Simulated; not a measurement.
Structures of equal composition on the (111)A surface of zinc-blende InP (In plane on top): 2x2 O adatom at H3; 2x2 O adatom at T4. The slabs share one bottom face, and each structure is named by its start. These are constructed structures in small cells; real faces may alloy, dewet or reconstruct in larger ones, and not all known structures of the face are among them. Slabs of about 14 Å, Fermi-Dirac smearing of 0.025 eV. Bottom of the slabs: H caps on three of the four P atoms of the 2x2 cell, the fourth left bare. Relaxed from the named starts with such symmetry as they have, on meshes of like density; energies extrapolated to zero smearing; spin only where a row says so; no spin-orbit coupling, no U. Brackets mark spin-polarised runs, whose order is one that fits the cell. Where a second, spin-polarised start was run, the lower counts.

Calculation: r2SCAN, at the PBE geometry (plane waves to 500 eV, PAW).

Problem. Order them by energy per 1x1 cell (lowest first) at the level r2SCAN, at the PBE geometry.

Solution. 2x2 O adatom at H3 (0.000 eV [spin, 1.0 μB a cell], gap 0.46 eV on the mesh), 2x2 O adatom at T4 (0.035 eV [spin, 1.0 μB a cell], a narrow gap of 0.20 eV by band count)
